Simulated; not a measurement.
## Element substitutions in ZnSO4

The reference is ZnSO4 (space group F-43m, No. 216; a = 7.7952 Å).

Each row replaces one element on all its sites; cell and atoms are relaxed with the F-43m symmetry kept, which holds the links through the bridging atoms (Zn–O–S in the reference) straight.

Method: Kohn–Sham DFT with the PBEsol functional, run with PAW and 420 eV plane waves, no spin-orbit coupling, earlier PAW set.

For the base:

The volume per atom comes out as 19.74 Å³.

Problem. The aim is a volume per atom between 51.32 Å³ and 55.16 Å³. Which of these changes reaches it?
A. S → P
B. S → Si
C. O → Se

Solution. C, O → Se. It gives 52.39 Å³; S → P gives 20.62 Å³; S → Si gives 21.99 Å³. The large volume rests on the straight Zn–Se–S links that the symmetry imposes; selenium bridges prefer to be strongly bent, so a structure free to distort would be expected to be much denser. Changes not listed may reach the target too.

The magnetic state is the one reached from the starting moments; the real material's order can differ, and small cells can't hold many antiferromagnetic ones. No phonon test of stability was made. As relaxed here, ZnSe4S, ZnPO4 and ZnSiO4 are hypothetical phases, made by substitution in the ZnSO4 structure. Spin-polarised in the final run: ZnPO4 and ZnSiO4; the other runs are not.
